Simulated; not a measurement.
H on the 1x1 (100) surface of cubic SrVO3 (cut with top plane O + Sr), one in a 2x2 cell, energies for each (59.6 Å²). Energies are against ½ H2(g), without zero-point or thermal terms; each row is named by its start.

All values below come from PBE (plane waves to 420 eV, PAW).

Set-up: 49 atoms, 7.8 Å thick at the start under the adsorbate (thin: gaps and levels are the slab's own); mesh 4x4x1; 0.1 eV smearing; dipole correction on; 20 atoms held, the rest relaxed; each run with such symmetry as its start has; no spin, no spin-orbit, no U, no dispersion correction.

A negative adsorption energy means that the adsorbate is more stable on the surface than in its reference. Heights count from the host atoms within 0.3 Å of the top one.

```
starting site                           E_ads (eV)  height (Å)  nearest host atom (Å)  bonded to  Δ work function (eV)  lateral drift (Å)
--------------------------------------  ----------  ----------  ---------------------  ---------  --------------------  -----------------
top O                                            ?        0.97                 O 0.97          O                 -0.27                0.0
top Sr                                        1.14        2.38                Sr 2.27         Sr                     ?                0.0
hollow O-O-Sr-Sr over O at depth 2.0 Å        0.86        1.75                Sr 2.47       2 Sr                  1.64                0.0
bridge O-Sr (span 2.7 Å)                         ?        2.26                Sr 2.29         Sr                  2.44                0.6
```

### Question
What belongs in the gaps?

### Answer

- top O, E_ads (eV): 0.04
- top Sr, Δ work function (eV): 2.60
- bridge O-Sr (span 2.7 Å), E_ads (eV): 1.13
